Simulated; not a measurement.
# NiS₂ (space group Pnnm, No. 58; non-magnetic; a cell from a computed database, its experimental status unchecked)

```
CELL_PARAMETERS angstrom
      4.52261     0.00000     0.00000
      0.00000     5.48821     0.00000
      0.00000     0.00000     3.48054
ATOMIC_POSITIONS crystal
  Ni 0.50000 0.50000 0.50000
  Ni 0.00000 0.00000 0.00000
  S  0.68699 0.11323 0.50000
  S  0.31301 0.88677 0.50000
  S  0.81301 0.61323 0.00000
  S  0.18699 0.38677 0.00000
```

Calculations: PBEsol (PAW; 420 eV plane waves; no spin-orbit coupling). Settings: 10×9×13 k-points, 0.05 eV Fermi–Dirac smearing.

```json
{
  "volume_per_atom": "14.40 Å³",
  "density": "4.72 g/cm³",
  "band_gap": "zero",
  "total_energy": "-2525.277 eV/atom (σ→0; compares only within this code and set-up)"
}
```

Stability against distortions was not tested. Starting moments died away, wholly or in part, for the base; another magnetic solution may exist. All final runs are without spin polarisation.
